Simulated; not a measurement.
monolayer 1H WTe2 (a metastable form) under biaxial strain, atoms relaxed at each strain; no spin-orbit coupling. Depth of the conduction edge below the vacuum level, read on the runs' k-meshes; the valley that forms the edge may change with strain.

All values below come from PBE (plane waves to 420 eV, PAW).

```tsv
run	strain (%)	conduction edge below vacuum (eV)
-4 %	-4	3.36
-2 %	-2	3.34
+0 %	0	3.62
+2 %	2	3.90
+4 %	4	?
+6 %	6	4.35
```

Question: Fit a straight line y = a·x + b by least squares to the 5 complete rows (x: strain (%); y: conduction edge below vacuum (eV)).

Answer: the means are x̄ = 0.40 and ȳ = 3.7140; Σ(x − x̄)² = 59.200 and Σ(x − x̄)(y − ȳ) = 6.3520, so a = 0.107 and b = ȳ − a·x̄ = 3.671. The largest residual is 0.118. The slope is only an average over this range: the edge hardly moves between -4 % and -2 %, and sinks clearly with strain from -2 % on, so one straight line describes the rows poorly at the compressed end.

Question: What does the line predict for the withheld row, +4 %, and what did the calculation give?

Answer: the line gives 4.10; the calculation gave 4.15, a miss of 0.05, smaller than the largest residual of the fitted rows, which comes from the bend at the compressed end.
